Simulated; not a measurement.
A structure of WSe2 on WSe2 (WSe2 trigonal-prismatic (1H); facing Se atop Se, which symmetry holds and which is mostly a maximum against sliding) off equilibrium:

```
CELL_PARAMETERS angstrom
      3.28548     0.00000     0.00000
     -1.64274     2.84531     0.00000
      0.00000     0.00000    27.82000
ATOMIC_POSITIONS crystal
  Se 0.66667 0.33333 0.32351
  W  0.33333 0.66667 0.38390
  Se 0.66667 0.33333 0.44428
  Se 0.66667 0.33333 0.55572
  W  0.33333 0.66667 0.61610
  Se 0.66667 0.33333 0.67649
```

These are PBE+D3(BJ) (plane waves to 420 eV, PAW) values and carry that method's errors. Scalar-relativistic, without spin–orbit coupling. Its k-point mesh 12×12×1, Fermi–Dirac width 0.01 eV. A dipole correction is on.

Problem. What forces act on the atoms (eV/Å, in the order given)?

Solution. 
| atom | Fx | Fy | Fz |
|---|---|---|---|
| Se1 | 0.000 | 0.000 | -0.083 |
| W2 | 0.000 | 0.000 | -0.073 |
| Se3 | 0.000 | 0.000 | -0.504 |
| Se4 | 0.000 | 0.000 | 0.504 |
| W5 | 0.000 | 0.000 | 0.073 |
| Se6 | 0.000 | 0.000 | 0.083 |
